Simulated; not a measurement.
A computed series for PtS2: response to strain

Consider PtS2 in the CdI2 type structure (space group P-3m1, No. 164; layered, stacked along the Cartesian z axis).

```
CELL_PARAMETERS angstrom
      3.58364     0.00000     0.00000
     -1.79182     3.10352     0.00000
      0.00000     0.00000     4.65679
ATOMIC_POSITIONS crystal
  Pt 0.00000 0.00000 0.00000
  S  0.66667 0.33333 0.25897
  S  0.33333 0.66667 0.74103
```

Cartesian axes are those of the cell as printed.

Strains are applied to the cell and any free atomic positions relax.

Level of theory: PBE-D3(BJ)/PAW, spin-orbit coupling left out.

Notes on the quantities. energy relative to the base: free energy F.

```json
[
 {"variant": "base", "energy relative to the base": "0 meV/atom", "volume per atom": "17.26 Å³", "largest internal atomic displacement": "–"},
 {"variant": "uniaxial strain ε_zz = −3.00 %", "energy relative to the base": "+2.2 meV/atom", "volume per atom": "16.75 Å³", "largest internal atomic displacement": "0.030 Å"},
 {"variant": "uniaxial strain ε_zz = −2.50 %", "energy relative to the base": "+1.5 meV/atom", "volume per atom": "16.83 Å³", "largest internal atomic displacement": "0.025 Å"},
 {"variant": "uniaxial strain ε_zz = −2.00 %", "energy relative to the base": "+0.9 meV/atom", "volume per atom": "16.92 Å³", "largest internal atomic displacement": "0.020 Å"},
 {"variant": "uniaxial strain ε_zz = −1.50 %", "energy relative to the base": "+0.5 meV/atom", "volume per atom": "17.01 Å³", "largest internal atomic displacement": "0.015 Å"},
 {"variant": "uniaxial strain ε_zz = −1.00 %", "energy relative to the base": "+0.2 meV/atom", "volume per atom": "17.09 Å³", "largest internal atomic displacement": "0.010 Å"},
 {"variant": "uniaxial strain ε_zz = −0.50 %", "energy relative to the base": "+0.1 meV/atom", "volume per atom": "17.18 Å³", "largest internal atomic displacement": "–"},
 {"variant": "uniaxial strain ε_zz = +0.50 %", "energy relative to the base": "+0.1 meV/atom", "volume per atom": "17.35 Å³", "largest internal atomic displacement": "–"},
 {"variant": "uniaxial strain ε_zz = +1.50 %", "energy relative to the base": "+0.4 meV/atom", "volume per atom": "17.52 Å³", "largest internal atomic displacement": "0.016 Å"},
 {"variant": "uniaxial strain ε_zz = +2.50 %", "energy relative to the base": "+1.2 meV/atom", "volume per atom": "17.70 Å³", "largest internal atomic displacement": "0.026 Å"}
]
```

Whether these cells are dynamically stable was not tested. The final runs are not spin-polarised.
